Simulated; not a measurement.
Input:

End structure of a slab of composition GeH (4 atoms a cell, 3.8 Å from the lowest to the highest atom), a constructed model, named by its composition alone, at the in-plane lattice given:

```yaml
crystal:
  lattice:
    - [4.06000, 0.00000, 0.00000]
    - [2.03000, 3.51606, 0.00000]
    - [0.00000, 0.00000, 27.00000]
  atoms:
    - { symbol: Ge, position: [0.00000, 0.00000, 0.35487] }
    - { symbol: Ge, position: [0.33333, 0.33333, 0.38217] }
    - { symbol: H, position: [0.00000, 0.00000, 0.29737] }
    - { symbol: H, position: [0.33333, 0.33333, 0.43966] }
```

Set-up: 4 atoms; mesh 6x6x1; 0.025 eV smearing; dipole correction on; single point; on the structure that PBE left; no spin, no spin-orbit, no U.

Give the highest filled level below the top vacuum level at the level HSE06, at the PBE geometry.

5.30 eV

Predict the gap of the slab on its k-mesh from HSE06, at the PBE geometry.

1.78 eV
